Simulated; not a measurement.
## A computed series for LiCl: response to strain

Take LiCl in the rock salt structure (space group Fm-3m, No. 225) as the base.

```
LiCl
1.0
    0.00000     2.53210     2.53210
    2.53210     0.00000     2.53210
    2.53210     2.53210     0.00000
Li Cl
1 1
Cartesian
  0.00000   0.00000   0.00000
  2.53210   2.53210   2.53210
```

Cartesian axes are those of the cell as printed.

Strains are applied to the cell and any free atomic positions relax; under biaxial strain the out-of-plane vector relaxes too.

All numbers come from PBEsol (PAW, scalar-relativistic without spin-orbit coupling).

Notes on the quantities. in-plane stress: mean in-plane stress (compression positive); energy relative to the base: free energy F.

| variant | out-of-plane strain | in-plane stress | energy relative to the base |
|---|---|---|---|
| base | – | – | 0 meV/atom |
| biaxial strain −3.00 %, plane normal [001], relaxed out of plane | +2.13 % | +2.6 GPa | +7.3 meV/atom |
| biaxial strain −2.00 %, plane normal [001], relaxed out of plane | +1.39 % | +1.6 GPa | +3.1 meV/atom |
| biaxial strain −1.50 %, plane normal [001], relaxed out of plane | +1.03 % | +1.2 GPa | +1.7 meV/atom |
| biaxial strain −1.00 %, plane normal [001], relaxed out of plane | +0.68 % | +0.8 GPa | +0.7 meV/atom |
| biaxial strain −0.50 %, plane normal [001], relaxed out of plane | +0.34 % | +0.4 GPa | +0.2 meV/atom |
| biaxial strain +1.00 %, plane normal [001], relaxed out of plane | -0.65 % | -0.7 GPa | +0.7 meV/atom |
| biaxial strain +1.50 %, plane normal [001], relaxed out of plane | -0.96 % | -0.9 GPa | +1.5 meV/atom |
| biaxial strain +2.00 %, plane normal [001], relaxed out of plane | -1.27 % | -1.2 GPa | +2.6 meV/atom |
| biaxial strain +2.50 %, plane normal [001], relaxed out of plane | -1.57 % | -1.5 GPa | +4.0 meV/atom |

Stability against distortions was not tested.
